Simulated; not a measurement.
Start from PbSe in the rock salt structure (space group Fm-3m, No. 225; a = 6.218 Å). Axes: x, y, z lie along the cube axes.

Method: Kohn–Sham DFT with the PBE functional, run with PAW and 420 eV plane waves, scalar-relativistic without spin-orbit coupling, earlier PAW set.

A first run, uniaxial strain ε_xx = −1.19 %, gives secant values C11 ≈ 120 GPa and C12 ≈ 12 GPa from its stress. A second run applies isotropic strain +0.69 %.

Q: What does linear elasticity predict for the bulk modulus −ΔP/(ΔV/V₀) in the second run, and what does the run give?

A: Linear elasticity: (C11 + 2 C12)/3 = 48 GPa. The run gives 44 GPa; any difference comes from nonlinear terms at these strains and numerical noise.

Stability against distortions was not tested.
